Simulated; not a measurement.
Base system: Mg2Sn (space group Fm-3m, No. 225; a = 6.818 Å; relaxed with 0.1 eV smearing). Axes: x, y, z lie along the cube axes.

The values are results of PBE (PAW; 420 eV plane waves; spin-orbit coupling left out), not measurements.

Strains are applied to the cell and any free atomic positions relax.

One change was made to it. Results:

```tsv
quantity	base	after
pressure (mean of the normal stresses, compression positive)	0.0 GPa	-0.2 GPa
energy relative to the base (free energy F)	0 meV/atom	+0.1 meV/atom
```

What was done to the base?
A) uniaxial strain ε_zz = −1.00 %
B) uniaxial strain ε_zz = +2.50 %
C) uniaxial strain ε_zz = −3.00 %
D) uniaxial strain ε_zz = +0.50 %
E) uniaxial strain ε_zz = −1.50 %

D, uniaxial strain ε_zz = +0.50 %. For comparison, the pressure in the other runs: uniaxial strain ε_zz = −1.00 % gives 0.4 GPa; uniaxial strain ε_zz = −3.00 % gives 1.3 GPa; uniaxial strain ε_zz = −1.50 % gives 0.6 GPa; uniaxial strain ε_zz = +2.50 % gives -0.9 GPa.

Whether these cells are dynamically stable was not tested.
